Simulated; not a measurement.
System: rock-salt LuN. Method: r²SCAN+rVV10 (PAW).

Numerical settings: plane-wave cutoff 560 eV, 20×20×20 k mesh, Fermi–Dirac smearing 0.05 eV, scalar-relativistic PAW data made under PBE.

The cell is scaled about its equilibrium volume:

| V (Å³/atom) | P (GPa) | smallest gap on the k mesh (eV) |
|---|---|---|
| 12.369 | 13.29 | 0.000 |
| 12.632 | 8.42 | 0.000 |
| 12.895 | 4.01 | 0.047 |
| 13.158 | 0.02 | 0.131 |
| 13.422 | -3.60 | 0.209 |
| 13.685 | -6.87 | 0.282 |
| 13.948 | -9.83 | 0.349 |

Spin–orbit coupling is not included; it can close the smallest gap of 0.13 eV.
